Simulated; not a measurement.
**Unnamed-code run on InF3 (R-3c, 8 atoms in the cell): self-consistent single point**

Method of the run: LDA (PW92), PAW files made with PBE (plane waves; the unnamed code).

The input file:

Unnamed-code input:
```yaml
# InF3
crystal:
  lattice:
    - [2.60214000, 1.50234600, 4.90750700]
    - [-2.60214000, 1.50234600, 4.90750700]
    - [0.00000000, -3.00469200, 4.90750700]
  atoms:
    - { symbol: In, position: [0.50000000, 0.50000000, 0.50000000] }
    - { symbol: In, position: [0.00000000, 0.00000000, 0.00000000] }
    - { symbol: F, position: [0.39571000, 0.75000000, 0.10429000] }
    - { symbol: F, position: [0.60429000, 0.25000000, 0.89571000] }
    - { symbol: F, position: [0.10429000, 0.39571000, 0.75000000] }
    - { symbol: F, position: [0.89571000, 0.60429000, 0.25000000] }
    - { symbol: F, position: [0.75000000, 0.10429000, 0.39571000] }
    - { symbol: F, position: [0.25000000, 0.89571000, 0.60429000] }
kpoints:
  mp_grid: { grid: [5, 5, 5] }
hamiltonian:
  xc: lda
  pseudopotentials: { paw: { folder: ./paw }, kind: paw }
scf:
  occupations: { method: fermi_dirac, width: 0.05 }
output:
  forces: true
  eigenvalues: true
  stress: true
```

Output, abridged:

```
WARN basis.ecutwfc = 420 eV, the default
WARN dft: RAYON_NUM_THREADS=1 ignored (pool sized by the plan → 1); use --threads N
Pseudopotentials: kind: paw
Pseudopotential: In, paw, valence charge 13
Pseudopotential: F, paw, valence charge 7
Crystal: 8 atoms, lattice volume = 115.110 Å³
Basis set: ecut = 420 eV, 2249 PW (Γ)
Bands: 42, of which v1, the nominal top of the filled ones, is band 34 counted from 1 (33 counted from 0)
Symmetry: 12 space group operations
Space group: R-3c (ITA 167), of the structure as read, at distance tolerance 4.9e-5 Å
k-points: 19 of 125
PAW frozen core: In, regenerated for the run's functional, and the local potential with it
PAW frozen core: F, regenerated for the run's functional, and the local potential with it
Initial density: superposition of atomic densities (chi_scale 0.1, normalization cell, long waves kept (reshape's long-wave potential 0.04 eV rms))
Initial wavefunctions: pseudopotential atomic-orbital guess
Eigensolver: davidson
Functional: x = slater, c = lda
SCF iter   1: F=—  HF=-15684.257542 eV  |F-HF|=—  |Δ(HF+E_count)|=         —  Δρ=1.12e-1  dr2=1.08e1  ethr=3.10e-3  ⟨swp⟩=6.0  Hψ=3244  notcnv=0  defer=2
all-band conjugate gradients solve this SCF's bands
preconditioner: auto → Resta (q_TF=auto, 2.499 Å⁻¹)
SCF iter   2: F=—  HF=-15680.645959 eV  |F-HF|=—  |Δ(HF+E_count)|=    3.61e0  Δρ=3.68e-2  dr2=1.30e0  ethr=3.10e-3  ⟨swp⟩=3.0  Hψ=1794  notcnv=0  defer=53
SCF iter   3: F=—  HF=-15680.154917 eV  |F-HF|=—  |Δ(HF+E_count)|=   4.91e-1  Δρ=1.41e-2  dr2=2.73e-1  ethr=1.92e-3  ⟨swp⟩=3.2  Hψ=1650  notcnv=0  defer=52
SCF iter   4: F=—  HF=-15680.000273 eV  |F-HF|=—  |Δ(HF+E_count)|=   1.55e-1  Δρ=2.55e-3  dr2=1.31e-2  ethr=4.01e-4  ⟨swp⟩=3.0  Hψ=1429  notcnv=0  defer=52
SCF iter   5: F=—  HF=-15679.996675 eV  |F-HF|=—  |Δ(HF+E_count)|=   3.60e-3  Δρ=9.47e-4  dr2=1.06e-3  ethr=1.92e-5  ⟨swp⟩=2.1  Hψ=1382  notcnv=0  defer=52
SCF iter   6: F=—  HF=-15679.996744 eV  |F-HF|=—  |Δ(HF+E_count)|=   6.88e-5  Δρ=1.18e-4  dr2=1.78e-5  ethr=1.55e-6  ⟨swp⟩=2.0  Hψ=1392  notcnv=0  defer=52
SCF iter   7: F=—  HF=-15679.996748 eV  |F-HF|=—  |Δ(HF+E_count)|=   4.16e-6  Δρ=2.06e-5  dr2=5.54e-7  ethr=2.62e-8  ⟨swp⟩=2.8  Hψ=1559  notcnv=0  defer=52
SCF iter   8: F=-15679.996749 eV  HF=-15679.996749 eV  |F-HF|=1.15e-8  |Δ(HF+E_count)|=   3.52e-7  Δρ=3.56e-6  dr2=1.49e-8  ethr=1.47e-10  ⟨swp⟩=11.1  Hψ=3666  notcnv=0
SCF 1 converged in 8 iterations: F = -15679.996749 eV  dr2 = 1.49e-8
SCF converged after 8 iterations
Free energy (F): -15679.996749 eV
Harris-Foulkes:  -15679.996749 eV  (|F-HF|=1.15e-8)
Internal energy: -15679.996749 eV  (E = F + TS)
E sigma→0 (E₀):  -15679.996749 eV
Fermi energy:    3.339430 eV
--- Per-component energies (eV) ---
  E_band       = -402.815369
  E_kinetic    = 1616.765290
  E_local      = -6188.131334  (includes V_loc(G=0)·N_el)
  E_nonlocal   = 1203.193683
  E_hartree    = 2368.408810
  E_xc         = -726.263489
  E_vxc        = -755.060945  (∫ρ·V_xc dr)
  E_paw        = -9302.223732  (= ΣΔE_a)
  E_vpaw       = -1016.401795  (= ΣTr[D̂ρ^β])
  E_aug_tail   = 0.004676  (compensation charges beyond the density's cutoff)
  E_ewald      = -4652.999231
  E_core_change = 1.248579  (= ΣΔE_core)
  E_smearing   = -0.000000  (= −TS)
  E_closure    = 0.000000  (closes the sum)
  Σ components = -15679.996749   (vs F -15679.996749, Δ=0.00e0)
--- Forces (eV/Å), atoms counted from 1 ---
  atom   1  In    -0.00000000     0.00000000    -0.00000000
  atom   2  In     0.00000000     0.00000000    -0.00000000
  atom   3  F     -0.10329173    -0.17890653     0.00000000
  atom   4  F      0.10329173     0.17890653     0.00000000
  atom   5  F      0.20658347     0.00000000     0.00000000
  atom   6  F     -0.20658347     0.00000000     0.00000000
  atom   7  F     -0.10329173     0.17890653    -0.00000000
  atom   8  F      0.10329173    -0.17890653    -0.00000000
  max |Σ_I F_I| component: 2.78e-17 eV/Å
--- Stress (GPa, compression-positive) ---
       -4.085722       0.000000       0.000000
        0.000000      -4.085722      -0.000000
        0.000000      -0.000000      -4.526694
  P = ⅓ Tr σ = -4.2327 GPa (-42.327 kbar)
  The stress holds the Pulay correction. Without it, at fixed plane waves, as pw.x and ABINIT print it: P = -4.7851 GPa
--- Band table (eV; the first three rows and the last of 19) ---
  k-point 0: bands = ["-18.7408", "-18.2744", "-18.2744", "-18.1495", "-18.0478", "-18.0478", "-9.6697", "-9.6697", "-9.1882", "-9.1882", "-9.1622", "-9.0150", "-9.0104", "-9.0104", "-8.4580", "-8.4580", "-3.9346", "-1.8724", "-1.8724", "-1.5261", [...]
  k-point 1: bands = ["-18.6754", "-18.2663", "-18.2602", "-18.1621", "-18.1051", "-18.0775", "-9.5700", "-9.5680", "-9.1714", "-9.1697", "-9.1457", "-9.0275", "-9.0260", "-9.0252", "-8.5989", "-8.5932", "-3.7985", "-2.1492", "-1.6106", "-1.4204", [...]
  k-point 2: bands = ["-18.5051", "-18.3066", "-18.2242", "-18.2050", "-18.1793", "-18.1455", "-9.2971", "-9.2954", "-9.1273", "-9.1241", "-9.1048", "-9.0709", "-9.0649", "-9.0593", "-8.9304", "-8.9218", "-3.3885", "-2.7725", "-1.0385", "-1.0377", [...]
  k-point 18: bands = ["-18.4661", "-18.4217", "-18.1946", "-18.1747", "-18.1694", "-18.1387", "-9.3952", "-9.3029", "-9.1339", "-9.1197", "-9.1064", "-9.0714", "-9.0670", "-9.0569", "-8.9234", "-8.8659", "-2.8871", "-2.6738", "-1.2947", "-0.9019", [...]
```

The run converged in 8 iterations.

The starting cell comes from a database of computed structures (which also holds hypothetical and non-ambient phases and stackings), without a prior relaxation at this level. With a pressure of about -4 GPa the cell is away from its equilibrium volume at this level. The unnamed code's pressure includes its estimate of the finite-basis (Pulay) stress. Without the estimate this run gives -4.79 GPa.
